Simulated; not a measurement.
## Li(Nb,Sb)O3: Li2NbO6Sb

A 40-atom cell of Li(Nb,Sb)O3 started in the LiNbO3 type structure, site fractions Nb 0.500, Sb 0.500, short-range order 0.00 in the first shell of the mixed sites (0 is random, a negative value favours unlike neighbours), space group Cc at the end.

Levels used, each named beside its values: PBE (plane waves to 420 eV, PAW); PBE with spin-orbit coupling (plane waves to 420 eV, PAW). Geometries and values that name no level are of the first. Values not marked SOC have no spin–orbit coupling; the runs are not spin-polarised. Its k-point mesh 3×3×3, Fermi–Dirac width 0.01 eV.

- volume per atom: 10.77 Å³
- Li–O bonds: 2.167 Å on average, from 1.997 to 2.364 (46)
- Li–Nb distances between neighbouring cations (not bonds): 3.202 Å on average, from 2.994 to 3.455 (28)
- O–Sb bonds: 2.016 Å on average, from 1.978 to 2.047 (24)
- Nb–O bonds: 2.008 Å on average, from 1.862 to 2.160 (24)
- check of the structure type: not passed: over a tenth of the atoms count other neighbours than the ideal type within 1.2 times their shortest bond (scaled by covalent radii), so no mixing enthalpy is given
- PBE gap over the mesh: 2.59 eV
- PBE+SOC gap over the mesh and listed points off it: 2.59 eV

```yaml
crystal:
  lattice:
    - [-0.00031, -5.99377, -4.61514]
    - [-5.18889, 2.99581, -4.61407]
    - [5.19061, 2.99715, -4.61514]
  atoms:
    - { symbol: Li, position: [0.77776, 0.77680, 0.27520] }
    - { symbol: Li, position: [0.77816, 0.27853, 0.77598] }
    - { symbol: Li, position: [0.27749, 0.77694, 0.77979] }
    - { symbol: Li, position: [0.27031, 0.27313, 0.27578] }
    - { symbol: Li, position: [0.27520, 0.27680, 0.77776] }
    - { symbol: Li, position: [0.27578, 0.77313, 0.27031] }
    - { symbol: Li, position: [0.77979, 0.27694, 0.27749] }
    - { symbol: Li, position: [0.77598, 0.77853, 0.77816] }
    - { symbol: Sb, position: [0.49115, 0.49157, 0.99020] }
    - { symbol: Sb, position: [0.49006, 0.99027, 0.49076] }
    - { symbol: Nb, position: [0.99404, 0.48907, 0.50408] }
    - { symbol: Nb, position: [0.00061, 0.00592, 0.99162] }
    - { symbol: Sb, position: [0.99020, 0.99157, 0.49115] }
    - { symbol: Nb, position: [0.99162, 0.50592, 0.00061] }
    - { symbol: Nb, position: [0.50408, 0.98907, 0.99404] }
    - { symbol: Sb, position: [0.49076, 0.49027, 0.49006] }
    - { symbol: O, position: [0.73859, 0.04331, 0.40834] }
    - { symbol: O, position: [0.73950, 0.54238, 0.91476] }
    - { symbol: O, position: [0.23602, 0.04534, 0.92038] }
    - { symbol: O, position: [0.23652, 0.54191, 0.41751] }
    - { symbol: O, position: [0.92142, 0.73713, 0.54515] }
    - { symbol: O, position: [0.91826, 0.23619, 0.04374] }
    - { symbol: O, position: [0.41244, 0.73873, 0.03985] }
    - { symbol: O, position: [0.40956, 0.23900, 0.54506] }
    - { symbol: O, position: [0.04292, 0.91720, 0.23694] }
    - { symbol: O, position: [0.04124, 0.41427, 0.73627] }
    - { symbol: O, position: [0.54398, 0.91865, 0.73840] }
    - { symbol: O, position: [0.54781, 0.41206, 0.23915] }
    - { symbol: O, position: [0.03985, 0.23873, 0.41244] }
    - { symbol: O, position: [0.04374, 0.73619, 0.91826] }
    - { symbol: O, position: [0.54515, 0.23713, 0.92142] }
    - { symbol: O, position: [0.54506, 0.73900, 0.40956] }
    - { symbol: O, position: [0.23915, 0.91206, 0.54781] }
    - { symbol: O, position: [0.23694, 0.41720, 0.04292] }
    - { symbol: O, position: [0.73627, 0.91427, 0.04124] }
    - { symbol: O, position: [0.73840, 0.41865, 0.54398] }
    - { symbol: O, position: [0.91476, 0.04238, 0.73950] }
    - { symbol: O, position: [0.92038, 0.54534, 0.23602] }
    - { symbol: O, position: [0.41751, 0.04191, 0.23652] }
    - { symbol: O, position: [0.40834, 0.54331, 0.73859] }
```
